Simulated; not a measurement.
Start of a relaxation of (GaSb)11/(InSb)3 zinc blende (001) superlattice on InSb:

```yaml
crystal:
  lattice:
    - [4.69647, 0.00000, 0.00000]
    - [0.00000, 4.69647, 0.00000]
    - [0.00000, 0.00000, 42.54281]
  atoms:
    - { symbol: Ga, position: [0.00000, 0.00000, 0.00000] }
    - { symbol: Sb, position: [0.50000, 0.00000, 0.03484] }
    - { symbol: Ga, position: [0.50000, 0.50000, 0.06967] }
    - { symbol: Sb, position: [0.00000, 0.50000, 0.10451] }
    - { symbol: Ga, position: [0.00000, 0.00000, 0.13935] }
    - { symbol: Sb, position: [0.50000, 0.00000, 0.17419] }
    - { symbol: Ga, position: [0.50000, 0.50000, 0.20902] }
    - { symbol: Sb, position: [0.00000, 0.50000, 0.24386] }
    - { symbol: Ga, position: [0.00000, 0.00000, 0.27870] }
    - { symbol: Sb, position: [0.50000, 0.00000, 0.31354] }
    - { symbol: Ga, position: [0.50000, 0.50000, 0.34837] }
    - { symbol: Sb, position: [0.00000, 0.50000, 0.38321] }
    - { symbol: Ga, position: [0.00000, 0.00000, 0.41805] }
    - { symbol: Sb, position: [0.50000, 0.00000, 0.45288] }
    - { symbol: Ga, position: [0.50000, 0.50000, 0.48772] }
    - { symbol: Sb, position: [0.00000, 0.50000, 0.52256] }
    - { symbol: Ga, position: [0.00000, 0.00000, 0.55740] }
    - { symbol: Sb, position: [0.50000, 0.00000, 0.59223] }
    - { symbol: Ga, position: [0.50000, 0.50000, 0.62707] }
    - { symbol: Sb, position: [0.00000, 0.50000, 0.66191] }
    - { symbol: Ga, position: [0.00000, 0.00000, 0.69675] }
    - { symbol: Sb, position: [0.50000, 0.00000, 0.73158] }
    - { symbol: In, position: [0.50000, 0.50000, 0.77051] }
    - { symbol: Sb, position: [0.00000, 0.50000, 0.80944] }
    - { symbol: In, position: [0.00000, 0.00000, 0.84837] }
    - { symbol: Sb, position: [0.50000, 0.00000, 0.88730] }
    - { symbol: In, position: [0.50000, 0.50000, 0.92623] }
    - { symbol: Sb, position: [0.00000, 0.50000, 0.96516] }
```

Method: PBE (plane waves to 420 eV, PAW). No spin–orbit coupling. Its k-point mesh 7×7×1, Fermi–Dirac width 0.01 eV.

Held fixed: cell quantities a, b, angles; free forces relaxed under 0.02 eV/Å.

### Question
What does it relax into, and how much energy is released?

### Answer
The energy falls by 0.032 eV, and the end has space group P-4m2, which the start had and the run cannot lower.

```yaml
crystal:
  lattice:
    - [4.69647, 0.00000, 0.00000]
    - [0.00000, 4.69647, 0.00000]
    - [0.00000, 0.00000, 41.95256]
  atoms:
    - { symbol: Ga, position: [0.00000, 0.00000, 0.00121] }
    - { symbol: Sb, position: [0.50000, 0.00000, 0.03603] }
    - { symbol: Ga, position: [0.50000, 0.50000, 0.07075] }
    - { symbol: Sb, position: [0.00000, 0.50000, 0.10549] }
    - { symbol: Ga, position: [0.00000, 0.00000, 0.14018] }
    - { symbol: Sb, position: [0.50000, 0.00000, 0.17488] }
    - { symbol: Ga, position: [0.50000, 0.50000, 0.20957] }
    - { symbol: Sb, position: [0.00000, 0.50000, 0.24427] }
    - { symbol: Ga, position: [0.00000, 0.00000, 0.27897] }
    - { symbol: Sb, position: [0.50000, 0.00000, 0.31367] }
    - { symbol: Ga, position: [0.50000, 0.50000, 0.34837] }
    - { symbol: Sb, position: [0.00000, 0.50000, 0.38308] }
    - { symbol: Ga, position: [0.00000, 0.00000, 0.41778] }
    - { symbol: Sb, position: [0.50000, 0.00000, 0.45248] }
    - { symbol: Ga, position: [0.50000, 0.50000, 0.48717] }
    - { symbol: Sb, position: [0.00000, 0.50000, 0.52187] }
    - { symbol: Ga, position: [0.00000, 0.00000, 0.55656] }
    - { symbol: Sb, position: [0.50000, 0.00000, 0.59126] }
    - { symbol: Ga, position: [0.50000, 0.50000, 0.62599] }
    - { symbol: Sb, position: [0.00000, 0.50000, 0.66071] }
    - { symbol: Ga, position: [0.00000, 0.00000, 0.69553] }
    - { symbol: Sb, position: [0.50000, 0.00000, 0.73009] }
    - { symbol: In, position: [0.50000, 0.50000, 0.76960] }
    - { symbol: Sb, position: [0.00000, 0.50000, 0.80895] }
    - { symbol: In, position: [0.00000, 0.00000, 0.84837] }
    - { symbol: Sb, position: [0.50000, 0.00000, 0.88780] }
    - { symbol: In, position: [0.50000, 0.50000, 0.92715] }
    - { symbol: Sb, position: [0.00000, 0.50000, 0.96666] }
```
